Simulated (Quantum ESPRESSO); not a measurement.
## One base run on Ba₃BiP (Pm-3m, 5 atoms in the cell) and variants with one or two settings moved

```
Ba3BiP
1.0
    6.14248     0.00000     0.00000
    0.00000     6.14248     0.00000
    0.00000     0.00000     6.14248
Ba Bi P
3 1 1
Cartesian
  0.00000   3.07124   3.07124
  3.07124   0.00000   3.07124
  3.07124   3.07124   0.00000
  0.00000   0.00000   0.00000
  3.07124   3.07124   3.07124
```

Base run A: Quantum ESPRESSO 7.5 with LDA (PW92), PseudoDojo standard norm-conserving (LDA) pseudopotentials, self-consistent single point.

Its settings: ecutwfc = 70 Ry; occupations = smearing; smearing = cold; degauss = 0.0036749 Ry; potentials = {Ba: Ba.upf, Bi: Bi.upf, P: P.upf}; K_POINTS = automatic 5 5 5 0 0 0; conv_thr = 1e-10 Ry.

The starting cell comes from a database of computed structures (which also holds hypothetical and non-ambient phases and stackings), without a prior relaxation at this level. The run gives no clean gap (levels at the Fermi energy touch, overlap or are partly filled at this smearing), which alone does not show that the compound is a metal.

ΔF is the free energy per atom less that of run A. A dash stands where there is no value to compare (another energy zero or no entropy term, no result, no spin, no clean gap, or a mesh too coarse for one). Absolute energies have different zeros for different potentials, functionals, Hubbard and dispersion terms and are not compared across them.

```csv
run,change,ΔF (meV/atom),pressure (GPa)
A,base,0.00,-2.40
B,ecutwfc: 70 Ry → 80 Ry,-0.09,-2.40
C,nbnd: default → 33,0.00,-2.40
D,conv_thr: 1e-10 Ry → 7.3e-07 Ry,0.00,-2.40
E,lattice scaled by 0.97; ecutwfc: 70 Ry → 42 Ry,207.0,-6.38
F,ecutrho: default → 700 Ry,0.00,-2.40
G,mixing_beta: default → 0.2; mixing_mode: default → local-TF,0.00,-2.40
H,input_dft: default → vdw-df; potentials: PseudoDojo standard norm-conserving (PBE) [vdW-DF],–,0.29
```

Run E against A: The free energy goes up by 207 meV/atom and the pressure goes from -2.40 to -6.38 GPa. Compression alone would raise the pressure. It falls here because 42 Ry is too low a cutoff for these pseudopotentials, which adds a spurious negative (Pulay) stress. The energy change likewise mixes compression with the error of the smaller basis, so neither number describes the compressed crystal.
